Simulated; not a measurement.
**Fluorite SrF2: smallest direct gap on the k points sampled by level of theory**

No measured value is used here.

```tsv
level (code)	value (eV)
LDA+SOC	6.64
PBEsol+SOC	[?]
r²SCAN+SOC	7.65
r²SCAN0	10.22
Hartree–Fock	18.47
G0W0@HSE06	11.73 ± 0.007
G0W0@PBE	[?]
```

Fill in the missing entries.


- PBEsol+SOC, value (eV): 6.86
- G0W0@PBE, value (eV): 10.76 ± 0.002

At these levels the smallest gap is indirect and lower: LDA+SOC 6.57, PBEsol+SOC 6.79, r²SCAN+SOC 7.57, r²SCAN0 10.12, Hartree–Fock 18.40, G0W0@HSE06 11.62, G0W0@PBE 10.65 eV. Computed values are for a static lattice. Levels without +SOC have no spin–orbit coupling; where heavier elements are present it shifts gaps, mostly down, and can invert bands.  A ± on a computed value is a rough bar: the spread of its extrapolation, a floor set from checks against published values, or a statistical error. G0W0@HSE06: GW on a hybrid start was not checked against another program. Values are at the measured cell. Cutoffs and k meshes differ between the levels. The program's density-functional and Hartree–Fock values are scalar-relativistic unless marked +SOC, with PAW data made under PBE.
